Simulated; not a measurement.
Some atoms of an NVE trajectory of TiN (rock salt; ideal stoichiometry), cell Ti32N32, started from the crystal [in the run: it stayed crystalline; mean temperature 1597 K (target 1600 K); density 5.11 g/cm³, volume +6 % from the start crystal's; mean pressure 0.5 GPa against a target of 0]; time step 1.5 fs, velocity Verlet. Computed with PBE (plane waves, PAW). On the run's last frame a denser k-mesh moved the forces by 0.086 eV/Å rms, the static pressure by -0.05 GPa and the free energy by 2 meV/atom, which is about how far such values are converged.

| atom | mass (u) | x y z (Å) | v (Å/fs) | F (eV/Å) |
|---|---|---|---|---|
| N9 | 14.007 | 1.76808 0.15560 4.71103 | -0.002328 0.008927 0.005529 | 1.2583 -3.0090 -0.5033 |
| N25 | 14.007 | 2.00480 4.18004 4.54208 | -0.011636 -0.001386 0.005547 | -1.3077 -1.4414 1.4821 |
| Ti47 | 47.867 | 6.43098 -0.13587 6.63478 | 0.001895 0.007532 -0.001757 | -2.3540 -0.3209 1.8112 |
| N58 | 14.007 | 6.52077 6.04007 6.86419 | 0.006924 0.024748 -0.008029 | -1.1357 3.9955 0.0485 |

Task: Give their positions one step later.

Result: x' = x + vΔt + FΔt²/(2m), with 1 eV/(Å·u) = 0.0096485 Å/fs².
```json
[
 {"atom": "N9", "x' y' z' (Å)": "1.76556 0.16665 4.71893"},
 {"atom": "N25", "x' y' z' (Å)": "1.98634 4.17684 4.55155"},
 {"atom": "Ti47", "x' y' z' (Å)": "6.43329 -0.12464 6.63255"},
 {"atom": "N58", "x' y' z' (Å)": "6.53028 6.08028 6.85219"}
]
```
